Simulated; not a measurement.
Base system: C in the diamond structure (space group Fd-3m, No. 227).

```xyz
2
Lattice="0.0000 1.7801 1.7801 1.7801 0.0000 1.7801 1.7801 1.7801 0.0000" Properties=species:S:1:pos:R:3 pbc="T T T"
C      0.0000     0.0000     0.0000
C      0.8901     0.8901     0.8901
```

All numbers come from r2SCAN (PAW, spin-orbit coupling left out).

Base values:

| Item | Value |
|---|---|
| Gap between the host's bands | 4.36 eV |
| Gap character | indirect, Γ → a point along ⟨100⟩, about 1.3 Å⁻¹ from Γ |

Modification: 0.0790 holes added to each cell, a density of 7.0×10^21 cm⁻³, with a uniform compensating background at fixed cell and a 300 K Fermi–Dirac width.

**Question.** Estimate the effect on the Fermi level from band edge, gap between the host's bands and gap character.

**Answer.** The Fermi level relative to the doped band's edge (positive inside the band; to 0.05 eV) is +0.95 eV; the gap between the host's bands goes up by 0.06 eV (4.36 eV → 4.43 eV); the gap character is still indirect, Γ → a point along ⟨100⟩, about 1.3 Å⁻¹ from Γ.

Carriers are added with a uniform compensating background; total energy and stress of such cells depend on the potential's zero and are not compared; many-body gap narrowing is missing at this level. Relaxations started from symmetric cells, and stability against distortions was not tested.
